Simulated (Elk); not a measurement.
# Elk run on a sheet of ZrSe2 (3 atoms in the cell): self-consistent single point

Method: Elk with PBE, all-electron FP-LAPW, Elk's shipped species files, default APW+lo basis.

Input as run:

```
tasks
  0

xctype
  20

rgkmax
  7.0

rmtscf
  0.94

stype
  0

swidth
  0.00499791

avec
    7.0614022925    0.0000003978    0.0000000000
   -3.5307014908    6.1153535728    0.0000000000
    0.0000000000    0.0000000000   32.3140710667

sppath
  'species/'

atoms
  2   : nspecies
  'Zr.in'   : spfname
  1   : natoms; atposl, bfcmt below
  0.0000000000  0.0000000000  0.5000000000    0.0 0.0 0.0
  'Se.in'   : spfname
  2   : natoms; atposl, bfcmt below
  0.3333333333  0.6666666667  0.5906400000    0.0 0.0 0.0
  0.6666666667  0.3333333333  0.4093600000    0.0 0.0 0.0

ngridk
  7 7 1
```

Output (repeated stretches shortened):

```
│ Elk code version 10.2.4 │

All units are atomic (Hartree, Bohr, etc.)

│ Ground-state run starting from atomic densities │

Lattice vectors :
   7.061402293      0.3978000000E-06   0.000000000
  -3.530701491       6.115353573       0.000000000
   0.000000000       0.000000000       32.31407107

Unit cell volume      :    1395.417663
Brillouin zone volume :   0.1777605516

Muffin-tin inner radius fraction :   0.1000000000E-01

Nuclei treated as point charges

Species :    1 (Zr)
 parameters loaded from : Zr.in
 name : zirconium
 nuclear charge    :   -40.00000000
 electronic charge :    40.00000000
 atomic mass :    166291.1791
 muffin-tin radius :    2.444000000
 number of radial points in muffin-tin :    597
 atomic positions (lattice), magnetic fields (Cartesian) :
   1 :   0.00000000  0.00000000  0.00000000    0.00000000  0.00000000  0.00000000

Species :    2 (Se)
 parameters loaded from : Se.in
 name : selenium
 nuclear charge    :   -34.00000000
 electronic charge :    34.00000000
 atomic mass :    143935.2748
 muffin-tin radius :    2.256000000
 number of radial points in muffin-tin :    497
 atomic positions (lattice), magnetic fields (Cartesian) :
   1 :   0.33333333 -0.33333333  0.09064000    0.00000000  0.00000000  0.00000000
   2 :  -0.33333333  0.33333333 -0.09064000    0.00000000  0.00000000  0.00000000

Total number of atoms per unit cell :    3

Spin treatment :
 spin-unpolarised

Number of Bravais lattice symmetries :   24
Number of crystal symmetries         :   12
Crystal has inversion symmetry
Real symmetric eigensolver will be used

k-point grid :      7     7     1
k-point offset :    0.000000000       0.000000000       0.000000000
k-point set is reduced with full crystal symmetry group
Total number of k-points :        8

Muffin-tin radius times maximum |G+k| :    7.000000000
 using average radius
Maximum |G+k| for APW functions       :    3.018976423
Maximum (1/2)|G+k|²                   :    4.557109322
Maximum |G| for potential and density :    12.00000000
 potential will be trimmed for |G| > 2 gkmax
Constant for pseudocharge density :    7
Radial integration step length :    4

G-vector grid sizes :     27    27   125
Number of G-vectors :    40905

Maximum angular momentum used for
 APW functions                      :    8
 outer part of muffin-tin           :    6
 inner part of muffin-tin           :    1

Total nuclear charge    :   -108.0000000
Total core charge       :    64.00000000
Total valence charge    :    44.00000000
Total excess charge     :    0.000000000
Total electronic charge :    108.0000000

Effective Wigner radius, rₛ :    1.455673414

Number of empty states         :   12
Total number of valence states :   34
Total number of core states    :   64

Total number of local-orbitals :   43

Exchange-correlation functional :     20     0     0
 Perdew-Burke-Ernzerhof, Phys. Rev. Lett. 77, 3865 (1996)
 gradient requirement :    1
 generalised gradient approximation (GGA)

Smearing type :    0
 Gaussian
Smearing width :   0.4997910000E-02
Effective electronic temperature (K) :    1578.215154

Mixing type :    3
 Broyden mixing, J. Phys. A: Math. Gen. 17, L317 (1984)

Kohn-Sham potential initialised from atomic data

│ Self-consistent loop started │
│ Loop number : 1 │
 total energy                :     -8468.29635304
│ Loop number : 2 │
 total energy                :     -8468.18801322
RMS change in Kohn-Sham potential (target) :   0.1443341747     (  0.1000000000E-05)
Absolute change in total energy (target)   :   0.1083398196     (  0.1000000000E-03)
│ Loop number : 3 │
 total energy                :     -8467.66873776
RMS change in Kohn-Sham potential (target) :   0.1338451126     (  0.1000000000E-05)
Absolute change in total energy (target)   :   0.5463604180     (  0.1000000000E-03)
│ Loop number : 4 │
 total energy                :     -8464.97639384
RMS change in Kohn-Sham potential (target) :   0.9032410507E-01 (  0.1000000000E-05)
Absolute change in total energy (target)   :    2.828934026     (  0.1000000000E-03)
│ Loop number : 5 │
 total energy                :     -8462.41933196
RMS change in Kohn-Sham potential (target) :   0.3537288965E-01 (  0.1000000000E-05)
Absolute change in total energy (target)   :    3.264295386     (  0.1000000000E-03)
│ Loop number : 6 │
 total energy                :     -8461.18095370
RMS change in Kohn-Sham potential (target) :   0.2343191758E-01 (  0.1000000000E-05)
Absolute change in total energy (target)   :    2.054452104     (  0.1000000000E-03)
│ Loop number : 7 │
 total energy                :     -8460.46863352
RMS change in Kohn-Sham potential (target) :   0.8850265946E-02 (  0.1000000000E-05)
Absolute change in total energy (target)   :    1.225933207     (  0.1000000000E-03)
│ Loop number : 8 │
 total energy                :     -8460.13553301
RMS change in Kohn-Sham potential (target) :   0.5234460578E-02 (  0.1000000000E-05)
Absolute change in total energy (target)   :   0.6395838185     (  0.1000000000E-03)
│ Loop number : 9 │
 total energy                :     -8460.04574197
RMS change in Kohn-Sham potential (target) :   0.8663920336E-03 (  0.1000000000E-05)
Absolute change in total energy (target)   :   0.2496869922     (  0.1000000000E-03)
│ Loop number : 10 │
 total energy                :     -8460.04329668
RMS change in Kohn-Sham potential (target) :   0.4450291272E-03 (  0.1000000000E-05)
Absolute change in total energy (target)   :   0.6486703191E-01 (  0.1000000000E-03)
│ Loop number : 11 │
 total energy                :     -8460.06079632
RMS change in Kohn-Sham potential (target) :   0.1342456660E-03 (  0.1000000000E-05)
Absolute change in total energy (target)   :   0.1282874216E-02 (  0.1000000000E-03)
│ Loop number : 12 │
 total energy                :     -8460.04917939
RMS change in Kohn-Sham potential (target) :   0.2865814014E-04 (  0.1000000000E-05)
Absolute change in total energy (target)   :   0.1129620712E-01 (  0.1000000000E-03)
│ Loop number : 13 │
 total energy                :     -8460.05067944
RMS change in Kohn-Sham potential (target) :   0.1291681442E-04 (  0.1000000000E-05)
Absolute change in total energy (target)   :   0.1323999719E-02 (  0.1000000000E-03)
│ Loop number : 14 │
 total energy                :     -8460.05069916
RMS change in Kohn-Sham potential (target) :   0.2652288864E-05 (  0.1000000000E-05)
Absolute change in total energy (target)   :   0.3112855411E-03 (  0.1000000000E-03)
│ Loop number : 15 │
 total energy                :     -8460.05086244
RMS change in Kohn-Sham potential (target) :   0.1547088565E-05 (  0.1000000000E-05)
Absolute change in total energy (target)   :   0.8545866149E-04 (  0.1000000000E-03)
│ Loop number : 16 │
 total energy                :     -8460.05075582
RMS change in Kohn-Sham potential (target) :   0.2656889628E-06 (  0.1000000000E-05)
Absolute change in total energy (target)   :   0.8525600424E-04 (  0.1000000000E-03)
Convergence targets achieved

│ Loop number : 17 │

Energies :
 Fermi                       :    -0.533152869011E-01
 sum of eigenvalues          :     -4976.99562269
 electron kinetic            :      8695.34336020
 core electron kinetic       :      8210.09403450
 Coulomb                     :     -16864.7097977
 Coulomb potential           :     -13294.0836231
 nuclear-nuclear             :      1541.68050297
 electron-nuclear            :     -23518.6969782
 Hartree                     :      5112.30667755
 Madelung                    :     -10217.6679861
 xc potential                :     -378.255359800
 exchange                    :     -285.359582091
 correlation                 :     -5.32472336372
 total energy                :     -8460.05074292

Density of states at Fermi energy :    1.419380293
 (states/Hartree/unit cell)

Estimated indirect band gap :   0.1758815176E-01
 from k-point      1 to k-point      4
Estimated direct band gap   :   0.4008203435E-01
 at k-point      1

Charges :
 core                        :    64.00000000
 valence                     :    44.00000000
 interstitial                :    6.181846036
 muffin-tins (core leakage)
  species :    1 (Zr)
   atom    1                 :    37.52592168     (  0.8612527772E-05)
  species :    2 (Se)
   atom    1                 :    32.14611614     (  0.1506760870E-03)
   atom    2                 :    32.14611614     (  0.1506760870E-03)
 total in muffin-tins        :    101.8181540
 total calculated charge     :    107.9834099
 total charge                :    108.0000000
 error                       :   0.1659011406E-01

│ Self-consistent loop stopped │
```

The run converged in 17 iterations. The count includes the last loop, which Elk runs after its targets are met.

The starting cell was generated: these elements placed on a structure prototype, without a prior relaxation; it need not be a known phase or ordering of this composition. Its lattice was rescaled in the plane by a random factor within 2.5 % of one. Values depend on the basis (sphere radii, cutoffs, local orbitals), which need not be converged.
